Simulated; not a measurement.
BN under a change: uniaxial stress, 2 GPa tension along z

The reference is BN in the zinc blende structure (space group F-43m, No. 216; a = 3.625 Å). Axes: x, y, z lie along the cube axes.

One thing is altered: uniaxial stress, 2 GPa tension along z, with the cell and atoms free to relax against it.

Computed with PBE, spin-orbit coupling left out. Γ-centred 16×16×16 mesh, Fermi–Dirac width 0.05 eV.

```tsv
quantity	base	changed	shift
volume per atom	5.95 Å³	5.96 Å³	+0.01 Å³
shortest interatomic distance	157.0 pm	157.0 pm	+0.09 pm
energy relative to the base (free energy F)	0 meV/atom	+0.1 meV/atom	+0.1 meV/atom
band gap	4.46 eV	4.43 eV	-0.03 eV
gap character	–	indirect, Γ → X	–
electron mass	0.91 mₑ along k, 0.30 mₑ across (at X)	0.91 mₑ along k, 0.30 mₑ across (at X)	–
valence-band top at Γ (three highest levels, from the VBM)	0.00, 0.00, 0.00 eV	0.00, 0.00, -0.03 eV	–
valley order (the lowest conduction-band minima on the path, energy above the VBM, named in the base's zone)	X along ⟨100⟩ 4.46 eV	X along [010] 4.43 eV; X along [001] 4.49 eV	–
strain response (xx, yy, zz)	–	(−0.05, −0.05, +0.28) %	–
secant Young's modulus along z	–	720 GPa	–
mean lateral Poisson ratio	–	0.18	–
```

Final structure:

```xyz
2
Lattice="0.0000 1.8115 1.8174 1.8115 0.0000 1.8174 1.8115 1.8115 0.0000" Properties=species:S:1:pos:R:3 pbc="T T T"
N      2.7172     2.7172     2.7261
B      0.0000     0.0000     0.0000
```

Cost of the whole job for the changed cell (relaxation, final SCF and bands): very roughly 30 core-seconds.

Effective masses come from finite differences of ±0.01 Å⁻¹. Along k means along the line from Γ to the band edge. Beyond what the load breaks, stability against distortions was not tested. Labels are those of the standard path for the cell's own space group.
